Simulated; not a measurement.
# Response to strain in KMgF3

Consider KMgF3 in the cubic perovskite structure (space group Pm-3m, No. 221; a = 4.054 Å).

Strains are applied to the cell and any free atomic positions relax.

The values are results of PBE/PAW, no spin-orbit coupling, not measurements.

```
isotropic strain (%)  band gap (eV)
--------------------  -------------
0                              6.96
0.6                            6.83
1.2                               ?
1.8                            6.59
2.4                            6.47
3                              6.36
```

**Question.** Fit E_g = E₀ + Dε (ε in %) to the rows shown and predict the withheld row.

**Answer.** Least squares on the printed values gives E₀ = 6.95 eV, D = -200 meV per % of strain (largest residual 0.01 eV); this predicts 6.71 eV, and the run gives 6.71 eV, in agreement.

Stability against distortions was not tested.
